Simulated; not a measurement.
Cost and result by functional for the adsorption energy of H on the unreconstructed (001) (indexed on the two-atom tetragonal cell) surface of TiAl (top plane Al), one in a 2x2 cell, started at the site 'top Al' and kept over it by symmetry (so not shown to be the most stable site), in the program (plane waves, PAW). Energies are per H atom against half an H2 molecule. Single points on the PBE structure, on one kind of machine; costs are rough ratios of the slab run's core time (references not counted) to the cheapest single point. r2SCAN's cost holds its higher cutoff (500 against 420 eV). The yardstick is r2SCAN, the highest level run here, not a measurement. No spin polarisation.

```csv
functional,relative cost,adsorption energy (eV),less r2SCAN (eV)
RPBE,1,-0.19,0.11
r2SCAN,2,-0.31,0.00
PBE (the relaxed run's value),–,-0.26,0.05
```

RPBE binds H more weakly than r2SCAN by 0.11 eV, and PBE by 0.05 eV, so PBE lies closer to r2SCAN here. Closeness to the yardstick is no proof of accuracy.

The program is an electronic-structure code.
